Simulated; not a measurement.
Stackings of GaSe on SnS2

Shifts are of the upper layer in fractions of its own cell; each row is held in its registry by symmetry or ends near it. The vacuum step is the top level less the bottom one. Sheets (SnS2 octahedral (1T); layers strained to one cell).

Methods: PBE+D3(BJ) (plane waves to 420 eV, PAW); PBE (plane waves to 420 eV, PAW); r2SCAN (plane waves to 500 eV, PAW). Geometries and values that name no level are of the first. Scalar-relativistic, without spin–orbit coupling. A dipole correction is on.

```json
[
 {"registry and contact": "antiparallel, no shift; facing Se atop S", "space group": "P3m1", "spacing (Å)": "3.70", "energy over the lowest (meV/Å²)": "6.9", "vacuum step (eV)": "-0.02", "PBE gap (eV)": "0.71"},
 {"registry and contact": "antiparallel, shifted by (1/3,2/3); facing atoms over hollows or bridges", "space group": "P3m1", "spacing (Å)": "3.01", "energy over the lowest (meV/Å²)": "0.0", "vacuum step (eV)": "-0.11", "PBE gap (eV)": "0.75"},
 {"registry and contact": "antiparallel, shifted by (2/3,1/3); facing atoms over hollows or bridges", "space group": "P3m1", "spacing (Å)": "3.05", "energy over the lowest (meV/Å²)": "0.4", "vacuum step (eV)": "-0.11", "PBE gap (eV)": "0.74"},
 {"registry and contact": "parallel, no shift; facing atoms over hollows or bridges", "space group": "P3m1", "spacing (Å)": "3.02", "energy over the lowest (meV/Å²)": "0.0", "vacuum step (eV)": "-0.13", "PBE gap (eV)": "0.79"},
 {"registry and contact": "parallel, shifted by (1/3,2/3); facing atoms over hollows or bridges", "space group": "P3m1", "spacing (Å)": "3.07", "energy over the lowest (meV/Å²)": "0.8", "vacuum step (eV)": "-0.05", "PBE gap (eV)": "0.68"},
 {"registry and contact": "parallel, shifted by (2/3,1/3); facing Se atop S", "space group": "P3m1", "spacing (Å)": "3.69", "energy over the lowest (meV/Å²)": "6.8", "vacuum step (eV)": "-0.03", "PBE gap (eV)": "0.73"}
]
```
